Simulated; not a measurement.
K2Te, response to strain

The reference is K2Te in the anti-fluorite structure (space group Fm-3m, No. 225; a = 8.091 Å). Axes: x, y, z lie along the cube axes.

Strains are applied to the cell and any free atomic positions relax; under biaxial strain the out-of-plane vector relaxes too.

All numbers come from PBEsol/PAW, spin-orbit coupling left out.

```csv
"biaxial strain, plane normal [111], relaxed out of plane (%)",out-of-plane strain (%)
-2.5,2.15
-2.08,1.82
-1.67,1.43
-1.25,1.07
-0.83,?
-0.42,0.37
0,0.00
```

Fit ε⊥ = −νε + γε² (strains in %) to the rows shown and predict the withheld row.

Least squares on the printed values gives ν = 0.86 (the biaxial Poisson response) and γ = 0.001 (largest residual 0.02 %); this predicts 0.72 %, and the run gives 0.69 %, 0.03 lower.

Whether these cells are dynamically stable was not tested.
